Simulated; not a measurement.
rock salt GaN, (110) cell, strained to VN (GaN held in this type, which need not be the stable form; held in plane at the lattice of VN) (the substrate's cell is 0.1 % off cubic on its mesh, so the two in-plane strains differ): strain -3.60 and -3.46 % in plane, +1.80 % along the normal after relaxing.

```
CELL_PARAMETERS angstrom
      2.90946     0.00000     0.00000
      0.00000     4.12063     0.00000
      0.00000     0.00000     3.07255
ATOMIC_POSITIONS crystal
  Ga 0.00000 0.00000 0.00000
  N  0.00000 0.50000 0.00000
  Ga 0.50000 0.50000 0.50000
  N  0.50000 0.00000 0.50000
```

Methods: PBE (plane waves to 420 eV, PAW); HSE06 (plane waves to 420 eV, PAW). Geometries and values that name no level are of the first. Spin–orbit coupling is left out; PBE gaps are too small against experiment. Its k-point mesh 11×8×10, Fermi–Dirac width 0.01 eV. HSE06 ran on meshes of its own (7×5×7); its edges and gaps are taken over the mesh and over extra points off it, mostly where PBE has its edges.

All levels ran on one geometry.

```tsv
level	mesh	gap (eV)	valence edge over the mean potential (eV)	conduction edge (eV)
PBE	11×8×10	0.25	7.29	7.54
HSE06	7×5×7	1.52	6.49	8.01
```
